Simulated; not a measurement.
```xyz
9
Lattice="3.9086 0.0000 0.0000 -1.9543 3.3849 0.0000 0.0000 0.0000 28.8315" Properties=species:S:1:pos:R:3 pbc="T T T"
Ca     0.0000     0.0000     0.0033
Ca     0.0000     4.5132     3.2035
Ca     0.0000     2.2566     6.4038
Ca     0.0000     4.5132     9.6138
Ca     0.0000     2.2566    12.8140
Ca     0.0000     0.0000    16.0143
Ca     0.0000     2.2566    19.2243
Ca     0.0000     0.0000    22.4245
Ca     0.0000     4.5132    25.6248
```

Calculation: PBE (plane waves to 420 eV, PAW). Scalar-relativistic, without spin–orbit coupling. Its k-point mesh 27×27×5, Fermi–Dirac width 0.1 eV.

Task: Which polytype is this, and how does it compare with the cubic form?

Result: Ca 9R (hch), stacking ACBCBABAC, hexagonality 67 %, space group R-3m (a stacking that need not occur in nature); +4 meV/atom against 3C, layer spacing over a = 0.8196 (ideal 0.8165).
